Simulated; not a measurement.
Base system: HfC in the rock salt structure (space group Fm-3m, No. 225; relaxed with 0.1 eV smearing).

```
HfC
1.0
    0.00000     2.32565     2.32565
    2.32565     0.00000     2.32565
    2.32565     2.32565     0.00000
Hf C
1 1
Cartesian
  0.00000   0.00000   0.00000
  2.32565   2.32565   2.32565
```

Cartesian axes are those of the cell as printed.

Level of theory: plane-wave PAW DFT at the PBE level (unnamed code 420 eV), scalar-relativistic without spin-orbit coupling.

Base values:

- Shortest interatomic distance: 4.395 bohr
- Band gap: zero

The change: uniaxial strain ε_zz = +2.50 %, all other strain components held at zero; the atoms relax in the strained cell.

Question: How does this affect the energy relative to the base?

Answer: The energy increases by 11 meV/atom.

Question: How does this affect the stress?

Answer: The stress (xx, yy, zz, yz, xz, xy; compression positive) amounts to (-2.4, -2.4, -10.9, 0.0, 0.0, 0.0) GPa.

Question: What does the calculation give for the shortest interatomic distance after the change?

Answer: The shortest interatomic distance remains 4.395 bohr.

Question: What does the calculation give for the band gap after the change?

Answer: The band gap remains zero.

Stability against distortions was not tested. All final runs are without spin polarisation.
